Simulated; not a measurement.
CsCl-type AuZn (cubic form, which distorts at low temperature), bulk modulus B0

Reference value: 131 GPa (measured, temperature not stated, not corrected to a static lattice; as tabulated in Nepal et al. (2020), arXiv:2007.11150).

```
level (code)         value (GPa)  cell (Å³/atom)  difference (%)
-------------------  -----------  --------------  --------------
LDA                 159           14.83             +21
PBE                 117           16.18           -10.7
PBE+SOC             120           16.07            -8.4
PBEsol+SOC          146           15.23           +11.5
r²SCAN              135           15.61            +3.1
HSE06               123           15.93            -6.1
PBE0                124           15.91            -5.3
```

The reference's temperature isn't stated, so close values are not ranked against it. Off by more than 20 % (a bound picked here): LDA (+21 %).

The measured value isn't corrected to a static lattice, so vibrations enter the comparison. A static lattice is as a rule stiffer than a warm one, by over a tenth in soft solids.  Density-functional levels without +SOC have no spin–orbit coupling. LDA, PBE, PBE+SOC, PBEsol+SOC, r²SCAN, HSE06, PBE0: symmetry holds this phase in the static calculation, where it need not be a minimum. Each level is taken at its own relaxed cell. Cutoffs and k meshes differ between the levels. The program's density-functional and Hartree–Fock values are scalar-relativistic unless marked +SOC, with PAW data made under PBE.

Differences are worked out from the printed values.

The program is a code for electronic structure.
